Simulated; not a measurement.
Base system: Si (space group Ia-3, No. 206; a = 6.658 Å).

(Cell as relaxed with PBE.)

Levels (PAW, earlier PAW set): PBE (420 eV, spin-orbit coupling left out); PBEsol (420 eV, spin-orbit coupling left out).

Each level relaxes its own structure.

| base | PBE | PBEsol |
|---|---|---|
| volume per atom | 18.45 Å³ | 17.98 Å³ |
| lattice parameter a | 6.658 Å | 6.601 Å |
| band gap | zero | zero |

The change: V takes the place of Si on all its sites; the structure is relaxed again.

```json
[
 {"quantity": "volume per atom", "PBE": "15.50 Å³", "PBEsol": "(withheld)"},
 {"quantity": "space group", "PBE": "Ia-3d (No. 230)", "PBEsol": "(withheld)"},
 {"quantity": "band gap", "PBE": "zero", "PBEsol": "(withheld)"}
]
```

Problem. Given the PBE results, estimate those of PBEsol.

Solution. 
- volume per atom, PBEsol: 14.74 Å³
- space group, PBEsol: Ia-3d (No. 230)
- band gap, PBEsol: zero

PBE's volume per atom lies 0.76 Å³ above PBEsol's (5.1 %); the two agree on the space group and band gap. Neither level is exact; PBEsol is the comparison here, not a measurement.

Whether these cells are dynamically stable was not tested. As relaxed here, V is a hypothetical phase, not in the database extracts checked. Starting moments died away, wholly or in part, for Si → V; another magnetic solution may exist. The final runs are not spin-polarised. This is not the structure that Si has at room temperature and ambient pressure. A zero or small gap of Si can be the functional's error rather than a property of the material.
